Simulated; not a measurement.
Start of a relaxation of (ZnS)6/(ZnSe)4 zinc blende (001) superlattice on ZnS:

```xyz
20
Lattice="3.8493 0.0000 0.0000 0.0000 3.8493 0.0000 0.0000 0.0000 28.2015" Properties=species:S:1:pos:R:3 pbc="T T T"
Zn     0.0000     0.0000     0.0000
S      1.9246     0.0000     1.3608
Zn     1.9246     1.9246     2.7217
S      0.0000     1.9246     4.0825
Zn     0.0000     0.0000     5.4433
S      1.9246     0.0000     6.8042
Zn     1.9246     1.9246     8.1650
S      0.0000     1.9246     9.5258
Zn     0.0000     0.0000    10.8867
S      1.9246     0.0000    12.2475
Zn     1.9246     1.9246    13.6083
S      0.0000     1.9246    14.9692
Zn     0.0000     0.0000    16.3300
Se     1.9246     0.0000    17.8139
Zn     1.9246     1.9246    19.2979
Se     0.0000     1.9246    20.7818
Zn     0.0000     0.0000    22.2658
Se     1.9246     0.0000    23.7497
Zn     1.9246     1.9246    25.2336
Se     0.0000     1.9246    26.7175
```

These are PBE (plane waves to 420 eV, PAW) values and carry that method's errors. No spin–orbit coupling. Its k-point mesh 6×6×1, Fermi–Dirac width 0.01 eV.

Held fixed: cell quantities a, b, angles; free forces relaxed under 0.02 eV/Å.

Task: What does it relax into, and how much energy is released?

Result: The energy falls by 0.021 eV, and the end has space group P-4m2, which the start had and the run cannot lower.

```xyz
20
Lattice="3.8493 0.0000 0.0000 0.0000 3.8493 0.0000 0.0000 0.0000 28.4277" Properties=species:S:1:pos:R:3 pbc="T T T"
Zn     0.0000     0.0000     0.0640
S      1.9246     0.0000     1.4262
Zn     1.9246     1.9246     2.7883
S      0.0000     1.9246     4.1487
Zn     0.0000     0.0000     5.5093
S      1.9246     0.0000     6.8699
Zn     1.9246     1.9246     8.2305
S      0.0000     1.9246     9.5911
Zn     0.0000     0.0000    10.9518
S      1.9246     0.0000    12.3123
Zn     1.9246     1.9246    13.6727
S      0.0000     1.9246    15.0348
Zn     0.0000     0.0000    16.3971
Se     1.9246     0.0000    17.9097
Zn     1.9246     1.9246    19.4197
Se     0.0000     1.9246    20.9321
Zn     0.0000     0.0000    22.4444
Se     1.9246     0.0000    23.9567
Zn     1.9246     1.9246    25.4691
Se     0.0000     1.9246    26.9790
```
